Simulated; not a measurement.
# What strain tensor (xx, yy, zz, yz, xz, xy) = (+0.06, −0.25, −0.56, −0.34, −0.23, +0.14) % does to InAs

The parent structure is InAs in the zinc blende structure (space group F-43m, No. 216; a = 6.109 Å). Axes: x, y, z lie along the cube axes.

The change: strain tensor (xx, yy, zz, yz, xz, xy) = (+0.06, −0.25, −0.56, −0.34, −0.23, +0.14) %; the atoms relax in the strained cell.

Method: r2SCAN, scalar-relativistic without spin-orbit coupling. Settings: 9×9×9 k-points, 0.05 eV Fermi–Dirac smearing.

The volume per atom falls by 0.21 Å³, from 28.50 Å³ to 28.29 Å³ and the space group becomes P1 (No. 1) (base: F-43m (No. 216)). The energy goes up by 0.6 meV/atom and the pressure (mean of the normal stresses, compression positive) goes from zero to 4.4 kbar. The band gap hardly moves (0.08 eV before the strain, 0.09 eV after; direct at Γ in both cells) and the stress (xx, yy, zz, yz, xz, xy; compression positive) amounts to (0.32, 0.44, 0.55, 0.26, 0.17, -0.10) GPa.

Final structure:

```xyz
2
Lattice="-0.0027 3.0367 3.0272 3.0496 -0.0063 3.0307 3.0606 3.0512 -0.0173" Properties=species:S:1:pos:R:3 pbc="T T T"
As     1.5303     1.5227     1.5088
In    -0.0035    -0.0023     0.0014
```

Cost of the whole job for the changed cell (relaxation, final SCF and bands): about 3 core-minutes (a rough figure).

Whether these cells are dynamically stable was not tested. The zero or small gap of InAs can change with the level of theory.
